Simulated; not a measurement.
Base system: MgS in the rock salt structure (space group Fm-3m, No. 225).

```cif
data_MgS
_chemical_formula_sum 'Mg1 S1'
_space_group_name_H-M_alt 'P 1'
_space_group_IT_number 1
_cell_length_a 3.64524
_cell_length_b 3.64524
_cell_length_c 3.64524
_cell_angle_alpha 60.000
_cell_angle_beta 60.000
_cell_angle_gamma 60.000
loop_
_space_group_symop_operation_xyz
  'x, y, z'
loop_
_atom_site_label
_atom_site_type_symbol
_atom_site_fract_x
_atom_site_fract_y
_atom_site_fract_z
_atom_site_occupancy
Mg1 Mg 0.50000 0.50000 0.50000 1
S1 S 0.00000 0.00000 0.00000 1
```

Computed with plane-wave PAW DFT at the PBE-D3(BJ) level (unnamed code 420 eV), no spin-orbit coupling.

Free-standing slabs (2 atom(s) a layer) normal to the stacking axis with 15 Å of vacuum; in-plane cell relaxed.

One change was made to it. Results:

The excess energy per area of both faces (slab less bulk energy over the cell's area: twice a surface energy) amounts to 1.45 J/m²; the band gap increases by 0.08 eV to 2.93 eV.

Question: Which change produced these results?
A) 1 layer
B) 3 layers
C) 2 layers

Answer: B, 3 layers. For comparison, the band gap in the other runs: 2 layers gives 3.42 eV; 1 layer gives 2.65 eV.

The excess energy carries the mismatch between the slab's and the bulk's meshes. No phonon test of stability was made. The base started in Pnma and relaxed to Fm-3m at this level.
